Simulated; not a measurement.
# A computed series for Ag: response to strain

The reference is Ag in the fcc (Cu type) structure (space group Fm-3m, No. 225; a = 4.104 Å; relaxed with 0.1 eV smearing). Axes: x, y, z lie along the cube axes.

Strains are applied to the cell and any free atomic positions relax; under biaxial strain the out-of-plane vector relaxes too.

The values are results of r2SCAN/PAW, no spin-orbit coupling, not measurements.

Candidates:
(a) biaxial strain −1.00 %, plane normal [001], relaxed out of plane
(b) biaxial strain −2.00 %, plane normal [001], relaxed out of plane
(c) biaxial strain −3.00 %, plane normal [001], relaxed out of plane
(d) biaxial strain −0.50 %, plane normal [001], relaxed out of plane

**Question.** Order them by out-of-plane strain, lowest first.

**Answer.** (d) biaxial strain −0.50 %, plane normal [001], relaxed out of plane (+0.74 %), (a) biaxial strain −1.00 %, plane normal [001], relaxed out of plane (+1.46 %), (b) biaxial strain −2.00 %, plane normal [001], relaxed out of plane (+2.91 %), (c) biaxial strain −3.00 %, plane normal [001], relaxed out of plane (+4.34 %)

No phonon test of stability was made.
